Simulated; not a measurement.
Start of a relaxation of (InSb)6/(CdTe)14 zinc blende (110) superlattice on InSb (the substrate's cell is 0.3 % off cubic on its mesh, so the two in-plane strains differ):

```yaml
crystal:
  lattice:
    - [4.69647, 0.00000, 0.00000]
    - [0.00000, 6.62475, 0.00000]
    - [0.00000, 0.00000, 46.88040]
  atoms:
    - { symbol: In, position: [0.00000, 0.00000, 0.00000] }
    - { symbol: Sb, position: [0.50000, 0.25000, 0.00000] }
    - { symbol: In, position: [0.50000, 0.50000, 0.05009] }
    - { symbol: Sb, position: [0.00000, 0.75000, 0.05009] }
    - { symbol: In, position: [0.00000, 0.00000, 0.10018] }
    - { symbol: Sb, position: [0.50000, 0.25000, 0.10018] }
    - { symbol: In, position: [0.50000, 0.50000, 0.15027] }
    - { symbol: Sb, position: [0.00000, 0.75000, 0.15027] }
    - { symbol: In, position: [0.00000, 0.00000, 0.20036] }
    - { symbol: Sb, position: [0.50000, 0.25000, 0.20036] }
    - { symbol: In, position: [0.50000, 0.50000, 0.25045] }
    - { symbol: Sb, position: [0.00000, 0.75000, 0.25045] }
    - { symbol: Cd, position: [0.00000, 0.00000, 0.30048] }
    - { symbol: Te, position: [0.50000, 0.25000, 0.30048] }
    - { symbol: Cd, position: [0.50000, 0.50000, 0.35044] }
    - { symbol: Te, position: [0.00000, 0.75000, 0.35044] }
    - { symbol: Cd, position: [0.00000, 0.00000, 0.40040] }
    - { symbol: Te, position: [0.50000, 0.25000, 0.40040] }
    - { symbol: Cd, position: [0.50000, 0.50000, 0.45036] }
    - { symbol: Te, position: [0.00000, 0.75000, 0.45036] }
    - { symbol: Cd, position: [0.00000, 0.00000, 0.50032] }
    - { symbol: Te, position: [0.50000, 0.25000, 0.50032] }
    - { symbol: Cd, position: [0.50000, 0.50000, 0.55028] }
    - { symbol: Te, position: [0.00000, 0.75000, 0.55028] }
    - { symbol: Cd, position: [0.00000, 0.00000, 0.60024] }
    - { symbol: Te, position: [0.50000, 0.25000, 0.60024] }
    - { symbol: Cd, position: [0.50000, 0.50000, 0.65021] }
    - { symbol: Te, position: [0.00000, 0.75000, 0.65021] }
    - { symbol: Cd, position: [0.00000, 0.00000, 0.70017] }
    - { symbol: Te, position: [0.50000, 0.25000, 0.70017] }
    - { symbol: Cd, position: [0.50000, 0.50000, 0.75013] }
    - { symbol: Te, position: [0.00000, 0.75000, 0.75013] }
    - { symbol: Cd, position: [0.00000, 0.00000, 0.80009] }
    - { symbol: Te, position: [0.50000, 0.25000, 0.80009] }
    - { symbol: Cd, position: [0.50000, 0.50000, 0.85005] }
    - { symbol: Te, position: [0.00000, 0.75000, 0.85005] }
    - { symbol: Cd, position: [0.00000, 0.00000, 0.90001] }
    - { symbol: Te, position: [0.50000, 0.25000, 0.90001] }
    - { symbol: Cd, position: [0.50000, 0.50000, 0.94997] }
    - { symbol: Te, position: [0.00000, 0.75000, 0.94997] }
```

Level of theory: PBE (plane waves to 420 eV, PAW). Scalar-relativistic, without spin–orbit coupling. Its k-point mesh 7×5×1, Fermi–Dirac width 0.01 eV.

Held fixed: cell quantities a, b, angles; free forces relaxed under 0.02 eV/Å.

Question: What does it relax into, and how much energy is released?

Answer: The energy falls by 0.062 eV, and the end has space group Pmn2_1, which the start had and the run cannot lower.

```yaml
crystal:
  lattice:
    - [4.69647, 0.00000, 0.00000]
    - [0.00000, 6.62475, 0.00000]
    - [0.00000, 0.00000, 46.82251]
  atoms:
    - { symbol: In, position: [0.00000, 0.99811, 0.00149] }
    - { symbol: Sb, position: [0.50000, 0.24363, 0.99905] }
    - { symbol: In, position: [0.50000, 0.48257, 0.04985] }
    - { symbol: Sb, position: [0.00000, 0.73354, 0.04995] }
    - { symbol: In, position: [0.00000, 0.98563, 0.09991] }
    - { symbol: Sb, position: [0.50000, 0.23651, 0.10033] }
    - { symbol: In, position: [0.50000, 0.48563, 0.15054] }
    - { symbol: Sb, position: [0.00000, 0.73651, 0.15012] }
    - { symbol: In, position: [0.00000, 0.98257, 0.20060] }
    - { symbol: Sb, position: [0.50000, 0.23354, 0.20050] }
    - { symbol: In, position: [0.50000, 0.49811, 0.24896] }
    - { symbol: Sb, position: [0.00000, 0.74363, 0.25140] }
    - { symbol: Cd, position: [0.00000, 0.99967, 0.29969] }
    - { symbol: Te, position: [0.50000, 0.25548, 0.30087] }
    - { symbol: Cd, position: [0.50000, 0.51050, 0.35088] }
    - { symbol: Te, position: [0.00000, 0.75886, 0.35083] }
    - { symbol: Cd, position: [0.00000, 0.00702, 0.40093] }
    - { symbol: Te, position: [0.50000, 0.25623, 0.40046] }
    - { symbol: Cd, position: [0.50000, 0.50551, 0.45056] }
    - { symbol: Te, position: [0.00000, 0.75468, 0.45061] }
    - { symbol: Cd, position: [0.00000, 0.00470, 0.50059] }
    - { symbol: Te, position: [0.50000, 0.25384, 0.50039] }
    - { symbol: Cd, position: [0.50000, 0.50397, 0.55038] }
    - { symbol: Te, position: [0.00000, 0.75307, 0.55039] }
    - { symbol: Cd, position: [0.00000, 0.00369, 0.60031] }
    - { symbol: Te, position: [0.50000, 0.25278, 0.60025] }
    - { symbol: Cd, position: [0.50000, 0.50369, 0.65014] }
    - { symbol: Te, position: [0.00000, 0.75278, 0.65020] }
    - { symbol: Cd, position: [0.00000, 0.00397, 0.70007] }
    - { symbol: Te, position: [0.50000, 0.25307, 0.70006] }
    - { symbol: Cd, position: [0.50000, 0.50470, 0.74986] }
    - { symbol: Te, position: [0.00000, 0.75384, 0.75006] }
    - { symbol: Cd, position: [0.00000, 0.00551, 0.79989] }
    - { symbol: Te, position: [0.50000, 0.25468, 0.79984] }
    - { symbol: Cd, position: [0.50000, 0.50702, 0.84952] }
    - { symbol: Te, position: [0.00000, 0.75623, 0.84999] }
    - { symbol: Cd, position: [0.00000, 0.01050, 0.89957] }
    - { symbol: Te, position: [0.50000, 0.25886, 0.89962] }
    - { symbol: Cd, position: [0.50000, 0.49967, 0.95076] }
    - { symbol: Te, position: [0.00000, 0.75548, 0.94958] }
```
